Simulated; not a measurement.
Take NiSb in the NiAs type structure (space group P6_3/mmc, No. 194; not spin-polarised; relaxed with 0.1 eV smearing) as the base.

```xyz
4
Lattice="3.9806 0.0000 0.0000 -1.9903 3.4473 0.0000 0.0000 0.0000 5.1526" Properties=species:S:1:pos:R:3 pbc="T T T"
Ni     0.0000     0.0000     0.0000
Ni     0.0000     0.0000     2.5763
Sb     0.0000     2.2982     1.2882
Sb     1.9903     1.1491     3.8645
```

Cartesian axes are those of the cell as printed.

Method: Kohn–Sham DFT with the PBE functional, run with PAW and 420 eV plane waves, spin-orbit coupling left out.

The change: the cell is scaled by 1.0224 in all directions; the atoms relax in the strained cell.

Stress of the strained cell less that of the base (GPa, compression positive):
```
   -6.3     0.0     0.0
    0.0    -6.3     0.0
    0.0     0.0    -6.2
```

Question: Which secant stiffness values (nonlinear terms included at this strain) does this give?

Answer: B = −ΔP/(ΔV/V₀) with ΔV/V₀ = 0.0687: B (at held cell shape, above the free-shape value) ≈ 91 GPa.

As a check, the harmonic strain energy −½ V₀ Δσ:ε is 23 meV/atom; the computed energy rise is 25 meV/atom.

Whether these cells are dynamically stable was not tested. All final runs are without spin polarisation.
